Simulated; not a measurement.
Surface energy of the (001) surface of tetragonal MoSi2 in its 1x1 cell (cut with top plane Si, bottom plane Si), outermost plane spacing 1.30 Å in the ideal cut, worked from total energies, which count from the potentials' own zero.

These are PBE (plane waves to 420 eV, PAW) values and carry that method's errors.

Slab: 9 atoms, Mo3Si6, 10.5 Å thick at the start (thin: gaps and levels are the slab's own); k 12x12x1, smearing 0.1 eV, dipole-corrected; all atoms relaxed; held to the start's symmetry, so lower structures may exist; no spin, no spin-orbit, no U.

```tsv
quantity	value
slab, Mo3Si6	-18684.3756 eV
bulk cell, MoSi2, on the slab's in-plane mesh	-6229.1245 eV
area of one face	10.349 Å²
```

Problem. What surface energy follows, as the mean over the slab's two faces?

Solution. the slab holds N = 3 bulk cells, so E(slab) − N·E(bulk) = 2.998 eV. Divided by 2A = 20.70 Å² this is 144.8 meV/Å², and with 1 eV/Å² = 16.02 J/m², γ = 2.32 J/m².
